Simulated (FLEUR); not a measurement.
# How far to go with the k-point mesh: ZrO₂ (I4mm, 3 atoms in the cell)

```
CELL_PARAMETERS angstrom
      0.00000     2.55773     2.55773
      2.55773     0.00000     2.55773
      2.55773     2.55773     0.00000
ATOMIC_POSITIONS crystal
  Zr 0.00977 0.00977 0.99023
  O  0.25000 0.25000 0.25000
  O  0.75000 0.75000 0.75000
```

Level of theory: FLEUR with PBE, all-electron FLAPW (FLEUR), scalar-relativistic valence.

Base settings: Kmax = 4.3 1/bohr; GmaxXC = 17.2 1/bohr; xcFunctional = pbe; jspins = 1; l_soc = F; mode = hist; fermiSmearingEnergy = 0.00036749 Htr; mesh (inpgen div1-3) = 4 4 4; inpgen gamma flag = true; Gmax = 17.2 1/bohr.

Moved along: kpt_gamma.

Only quantities that move along the ladder and can be compared are tabulated.

Core times come from one kind of shared machine, to one figure; runs under 30 s give none.

The starting cell has typed, rounded lattice constants, without a prior relaxation at this level. Its lattice was rescaled by up to half a per cent. One atom was moved a little off its site on purpose. Values depend on the basis (sphere radii, cutoffs, local orbitals), which need not be converged.

Steps (kpt_div): 2 2 2; 3 3 3; 4 4 4; 5 5 5; 6 6 6; 7 7 7; 9 9 9; 11 11 11; 12 12 12; 14 14 14; 18 18 18.

Q: What is the coarsest kpt_div that holds the free energy within 5 meV/atom of the last step, with all finer ones?

A: 5 5 5, at about 0.08 of the last step's time; the step before is off by 8.8 meV/atom.

Q: What is the coarsest kpt_div that holds the forces within 0.02 eV/Å of the last step, with all finer ones?

A: 3 3 3, at about 0.05 of the last step's time; the step before is off by 0.31 eV/Å.

| kpt_div | free energy less the last step's (meV/atom) | largest difference of a force vector from the last step's (eV/Å) | gap on the mesh (eV) | core time / last (rough) |
|---|---|---|---|---|
| 2 2 2 | 169.45 | 0.315 | 3.053 | – |
| 3 3 3 | 5.61 | 0.016 | 3.908 | 0.05 |
| 4 4 4 | -8.81 | 0.000 | 3.322 | 0.07 |
| 5 5 5 | -3.01 | 0.001 | 3.509 | 0.08 |
| 6 6 6 | 0.64 | 0.000 | 3.326 | 0.1 |
| 7 7 7 | 0.92 | 0.000 | 3.414 | 0.1 |
| 9 9 9 | 0.81 | 0.001 | 3.377 | 0.2 |
| 11 11 11 | 0.02 | 0.000 | 3.358 | 0.3 |
| 12 12 12 | -0.98 | 0.000 | 3.326 | 0.3 |
| 14 14 14 | 0.53 | 0.000 | 3.326 | 0.6 |
| 18 18 18 | 0.00 | 0.000 | 3.326 | 1 |

The gap on the mesh jumps up and down from mesh to mesh; it is no smooth measure of convergence.
